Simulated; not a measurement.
HfO2 (Pnma, No. 62, 12 atoms in the cell; start mp-741; a measured phase of this formula has another space group)

Calculation: PBEsol (plane waves, PAW).

Numerical settings: plane-wave cutoff 500 eV, 8×12×6 k mesh (along the axes of the cell as run), gaussian smearing 0.02 eV, scalar-relativistic PAW data made under PBE.

Cell (relaxed at this level):

```xyz
12
Lattice="5.5264 0.0000 0.0000 0.0000 3.2941 0.0000 0.0000 0.0000 6.4530" Properties=species:S:1:pos:R:3 pbc="T T T"
Hf     4.1624     0.8235     0.7180
Hf     1.3641     2.4705     5.7350
Hf     4.1273     2.4705     3.9445
Hf     1.3992     0.8235     2.5085
O      5.3963     2.4705     2.1905
O      0.1301     0.8235     4.2625
O      2.8933     0.8235     5.4170
O      2.6331     2.4705     1.0360
O      4.7508     2.4705     5.9714
O      0.7756     0.8235     0.4816
O      3.5388     0.8235     2.7449
O      1.9876     2.4705     3.7081
```

```json
{
 "band_gap": "3.29 eV (on the SCF k mesh)"
}
```

Note: the relaxation could not lower the start's symmetry, so the cell can be a saddle point above a distorted one.

Spin–orbit coupling is not included.

The computed numbers hold no vibrational or temperature effects.

Cost on a shared machine: roughly 17 core-minutes.

A start named mp-… is a Materials Project structure, which need not be a measured phase.

The program is a first-principles code.
